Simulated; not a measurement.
Cells marked so need not be the phases stable at ambient conditions, and some may be hypothetical.

By PBEsol, each system below comes out a metal.

Ballistic conductance counts the channels of both spins, as a mean over 0.1 eV about the Fermi level; spin-orbit coupling is left out.

A. ZrGeTe (P4/nmm, not sure to be the ambient phase, 6 atoms a cell, 21.1 Å³ an atom), current normal to (110)
B. NbSi₂ (P6_422, not sure to be the ambient phase, 9 atoms a cell, 14.6 Å³ an atom, -3 GPa at this level), current normal to (110)
C. Mo$_{3}$Os (Pm-3n, A15 (Cr3Si type), not sure to be the ambient phase, 8 atoms a cell, 15.4 Å³ an atom, -6 GPa at this level), current normal to (110)
D. MnS (F-43m, zinc blende, not sure to be the ambient phase, 2 atoms a cell, 15.1 Å³ an atom, -3 GPa at this level), current normal to (001), started ferromagnetic with a high moment, which collapsed to 0.26 μB a cell; this low-spin metal in a small cell isn't real MnS, a high-spin antiferromagnetic semiconductor

Q: Put the candidates in order of ballistic conductance per area, highest first, for PBEsol.

A: C (0.98 × 10¹⁵ S/m²), D (0.78 × 10¹⁵ S/m²), B (0.37 × 10¹⁵ S/m²), A (0.23 × 10¹⁵ S/m²)
